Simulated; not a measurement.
## ScAl3 under a change: biaxial strain −1.46 %, plane normal [001], relaxed out of plane

Take ScAl₃ in the Cu3Au type structure (space group Pm-3m, No. 221; a = 4.107 Å; relaxed with 0.1 eV smearing) as the base. Axes: x, y, z lie along the cube axes.

Now apply this change: compressive biaxial strain of 1.46 % in the plane normal to [001], as in epitaxy on a mismatched substrate; the out-of-plane cell vector and the atoms relax.

Method: DFT with PBE, PAW potentials and a 420 eV plane-wave cutoff, no spin-orbit coupling. Γ-centred 14×14×14 mesh, Fermi–Dirac width 0.1 eV.

The volume per atom shrinks by 0.39 Å³ to 16.92 Å³ and the space group becomes P4/mmm (No. 123) (base: Pm-3m (No. 221)). The shortest interatomic distance decreases by 0.0424 Å, from 2.904 Å to 2.861 Å and the energy goes up by 4.8 meV/atom. The band gap remains zero and the out-of-plane strain is +0.65 %. The ratio −ε⊥/ε∥ amounts to 0.44 and the mean in-plane stress (compression positive) comes out as +3.2 GPa.

Final structure (turned so that z lies along the plane normal):

```
ScAl3
1.0
    4.04671     0.00000     0.00000
    0.00000     4.04671     0.00000
    0.00000     0.00000     4.13334
Al Sc
3 1
Direct
  0.00000   0.50000   0.50000
  0.50000   0.50000   0.00000
  0.50000   0.00000   0.50000
  0.00000   0.00000   0.00000
```

Stability against distortions was not tested. The final runs are not spin-polarised.
